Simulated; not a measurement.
## A computed series for CsPbBr3: response to strain

Start from CsPbBr3 in the cubic perovskite structure (space group Pm-3m, No. 221; a = 6.0028 Å). Axes: x, y, z lie along the cube axes.

Strains are applied to the cell and any free atomic positions relax; under biaxial strain the out-of-plane vector relaxes too.

All numbers come from PBE (plane waves to 420 eV, PAW, without spin-orbit coupling).

Notes on the quantities. in-plane stress: mean in-plane stress (compression positive).

```csv
change,in-plane stress,out-of-plane strain,shortest interatomic distance
base,–,–,3.001 Å
"biaxial strain +0.60 %, plane normal [001], relaxed out of plane",?,?,?
"biaxial strain +1.20 %, plane normal [001], relaxed out of plane",-0.5 GPa,-0.36 %,2.991 Å
"biaxial strain +1.80 %, plane normal [001], relaxed out of plane",-0.8 GPa,-0.54 %,2.985 Å
"biaxial strain +2.40 %, plane normal [001], relaxed out of plane",-1.0 GPa,-0.71 %,2.980 Å
"biaxial strain +3.00 %, plane normal [001], relaxed out of plane",-1.2 GPa,-0.87 %,2.975 Å
```

Problem. Complete the table.

Solution. 
- biaxial strain +0.60 %, plane normal [001], relaxed out of plane, in-plane stress: -0.3 GPa
- biaxial strain +0.60 %, plane normal [001], relaxed out of plane, out-of-plane strain: -0.18 %
- biaxial strain +0.60 %, plane normal [001], relaxed out of plane, shortest interatomic distance: 2.996 Å

Whether these cells are dynamically stable was not tested. Many cubic perovskites are stable only at high temperature; tilts and polar distortions were not tested. This is not the structure that CsPbBr3 has at room temperature and ambient pressure.

The program is a first-principles code.
